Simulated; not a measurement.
Defect migration in TaRh3 (Pm-3m): Rh vacancy, neutral cell. Computed with PBE, PAW (plane waves to 420 eV).

Cell of 32 host sites held at the relaxed PBE lattice; a 2×2×2 k-point mesh shifted by half a step; Fermi-Dirac width 0.10 eV, spin-restricted; finite-size errors left in. Energies are static. Spin-orbit coupling is left out. Forms of the defect that were not tried may lie lower.

Barriers: single points on a 4×4×4 k-point mesh shifted by half a step at the bands' geometries (they differ from the bands' own by up to 0.19 eV, and are uncertain by about as much).

The step: one Ta neighbour of the other sublattice jumps into the vacancy and becomes an antisite; the atom moves 2.31 Å along (0.00, 0.42, 0.42) of the unit cell; from a vacant Rh site with 12 nearest neighbours to a vacant Ta site with 12 nearest neighbours, Ta on the Rh site 2.75 Å away; the moving atom starts with neighbours 4 Rh at 2.72, 2 Rh at 2.75, 4 Rh at 2.77, Rh at 2.80 Å and ends with 4 Rh at 2.59, 4 Rh at 2.91; 2 Ta at 2.93, Ta at 3.22 Å.

Task: Estimate the migration barrier of this step that PBE, PAW returns for this input.

Result: 1.89 eV forward and 0.56 eV backward. At the saddle the moving atom has neighbours 4 Rh at 2.50, 2 Rh at 3.12; 2 Ta at 3.07 Å. The saddle point's order was not checked, and it lies on a symmetry element of the cell, where a band can be held.
